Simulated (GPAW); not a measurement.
**A short convergence ladder for Yb (Fm-3m, 1 atom in the cell)**

```
Yb
1.0
    0.00000     2.75370     2.75370
    2.75370     0.00000     2.75370
    2.75370     2.75370     0.00000
Yb
1
Direct
  0.00000   0.00000   0.00000
```

Base method: PBE, GPAW PAW datasets PBE (gpaw-data 1.0.1) (plane waves; GPAW).

Base settings: mode = pw; ecut = 850 eV; xc = PBE; kpts = 4 4 4; mesh shift (steps) = 0 0 0; occupations.name = fermi-dirac; occupations.width = 0.1 eV; nbands = -5; convergence.forces = 0.001 eV/Å; symmetry.symmorphic = false.

Core times come from one kind of shared machine, to one figure; runs under 30 s give none.

**The relaxed cell against the cutoff**

In this ladder: convergence.density = 1e-05 e/electron; optimizer = LBFGS; fmax = 0.05 eV/Å.

The mesh stays at the base's coarse 4 4 4, so the volumes show the cutoff's effect and aren't PBE's converged volume of Yb.

Only quantities that move along the ladder and can be compared are tabulated.

| ecut | relaxed volume (Å³/atom) | relaxation steps | core time / last (rough) |
|---|---|---|---|
| 425 eV | 32.088 | 4 | 0.3 |
| 510 eV | 35.386 | 3 | 0.4 |
| 595 eV | 35.781 | 3 | 0.4 |
| 720 eV | 35.467 | 3 | 0.5 |
| 850 eV | 35.671 | 2 | 0.5 |
| 1020 eV | 35.458 | 2 | 0.7 |
| 1275 eV | 35.687 | 2 | 0.7 |
| 1700 eV | 35.668 | 2 | 1 |

From 510 eV on, the volumes scatter by a few tenths of Å³/atom without a trend. Yb is soft, and the loose stop (fmax = 0.05 eV/Å, reached in 2 or 3 steps) can leave that much by itself, so these rows can't tell which of the higher cutoffs is converged.

At the lowest cutoff the cell relaxes to a volume 10 % smaller than at the highest.

On the base run: the starting cell has typed, rounded lattice constants, without a prior relaxation at this level. Its lattice was rescaled by up to half a per cent. Spin polarisation is off. Without a gap this mesh is coarse (it stands for a supercell whose shortest vector is 16 Å).
